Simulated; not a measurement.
The reference is CsPbCl$_{3}$ in the cubic perovskite structure (space group Pm-3m, No. 221; a = 5.736 Å).

The change: the cell is scaled by 0.9880 in all directions, atoms relaxed at fixed cell.

Levels (PAW, earlier PAW set): PBE (420 eV, no SOC); r2SCAN (500 eV, spin-orbit coupling left out).

The geometry is relaxed with PBE.

```
Item                    Result
-----------------  -----------
PBE band gap           2.08 eV
PBE gap character  direct at R
PBE pressure          0.86 GPa
```

### Question
How does going to r2SCAN change the band gap, gap character and pressure?

### Answer
The band gap grows by 0.37 eV to 2.45 eV; the gap character remains direct at R; the pressure falls by 0.77 GPa to 0.09 GPa.

Single points use the geometry relaxed with PBE. Their cutoffs differ, which shifts pressures a little. With Pb present, leaving out spin-orbit coupling can change the band edges. The cells carry an imposed strain or load. Whether these cells are dynamically stable was not tested. Many cubic perovskites are stable only at high temperature; tilts and polar distortions were not tested. This is not the structure that CsPbCl3 has at room temperature and ambient pressure.
